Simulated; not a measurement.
Cell of Ru-slab on ZrN(111), Zr-ended-slab (a run towards one local minimum of the spacing) (layers strained to one cell), atoms relaxed in a fixed cell:

```xyz
37
Lattice="5.5596 0.0000 0.0000 -2.7798 4.8148 0.0000 0.0000 0.0000 35.0710" Properties=species:S:1:pos:R:3 pbc="T T T"
Zr     0.9269     1.6056     9.2735
Zr     0.9259     4.8147     9.2735
Zr    -1.8528     3.2093     9.2735
N     -0.9262     4.8151    10.5436
N      1.8533     3.2094    10.5436
N     -0.9271     1.6051    10.5436
Zr     0.0000     0.0000    11.8269
Zr     0.0000     3.2099    11.8294
Zr     2.7798     1.6049    11.8312
N      0.9294     1.6047    13.1823
N      0.9254     4.8173    13.1823
N     -1.8548     3.2076    13.1823
Zr    -0.9319     4.8102    14.5424
Zr     1.8519     3.2168    14.5424
Zr    -0.9200     1.6026    14.5424
N      0.0000     0.0000    15.8291
N      0.0000     3.2099    15.8349
N      2.7798     1.6049    15.7803
Zr     0.9641     1.5999    17.1255
Zr     0.9122     4.8498    17.1255
Zr    -1.8763     3.1799    17.1255
Ru    -0.1685     1.6433    19.4404
Ru    -1.2724     4.1390    19.4404
Ru     2.7798     1.6049    19.4518
Ru     1.4409     3.8472    19.4404
Ru     1.3570     0.8160    21.5601
Ru     0.0000     3.2099    21.5695
Ru     4.1745     0.7672    21.5601
Ru     2.8080     3.2316    21.5601
Ru     0.0000     1.6049    23.6485
Ru    -1.3899     4.0123    23.6485
Ru     2.7798     1.6049    23.6254
Ru     1.3899     4.0123    23.6485
Ru     1.3899     0.8025    25.6663
Ru     0.0000     3.2099    25.6691
Ru     4.1697     0.8025    25.6663
Ru     2.7798     3.2099    25.6663
```

Level of theory: PBE+D3(BJ) (plane waves to 420 eV, PAW). Scalar-relativistic, without spin–orbit coupling; the runs are not spin-polarised. Its k-point mesh 7×7×1, Fermi–Dirac width 0.05 eV. A dipole correction is on.

### Question
Give the plane-averaged electrostatic potential energy of an electron along the normal (the smooth PAW potential), about its mean over the cell, from 5 Å under the lowest atom to 5 Å over the highest.

### Answer
(z (Å), V (eV)): (4.384, 8.93); (4.822, 8.93); (5.261, 8.92); (5.699, 8.90); (6.137, 8.86); (6.576, 8.74); (7.014, 8.44); (7.453, 7.70); (7.891, 5.96); (8.329, 2.00); (8.768, -6.95); (9.206, -13.83); (9.645, -10.08); (10.083, -3.90); (10.521, -4.98); (11.106, -4.52); (11.544, -12.18); (11.983, -13.89); (12.421, -5.89); (12.859, -3.16); (13.298, -4.11); (13.736, -2.93); (14.175, -10.69); (14.613, -14.50); (15.051, -7.86); (15.490, -4.08); (15.928, -4.49); (16.366, -3.51); (16.805, -11.00); (17.243, -13.50); (17.682, -5.29); (18.120, 3.01); (18.558, 2.24); (18.997, -11.88); (19.435, -22.19); (19.874, -12.58); (20.312, 1.48); (20.750, 0.27); (21.189, -14.86); (21.627, -22.08); (22.066, -10.01); (22.504, 1.93); (22.942, -3.01); (23.381, -18.66); (23.819, -20.74); (24.404, -1.42); (24.842, 0.23); (25.280, -14.22); (25.719, -21.95); (26.157, -10.11); (26.596, 3.61); (27.034, 7.57); (27.472, 8.84); (27.911, 9.26); (28.349, 9.40); (28.787, 9.45); (29.226, 9.47); (29.664, 9.47); (30.103, 9.48); (30.541, 9.48)
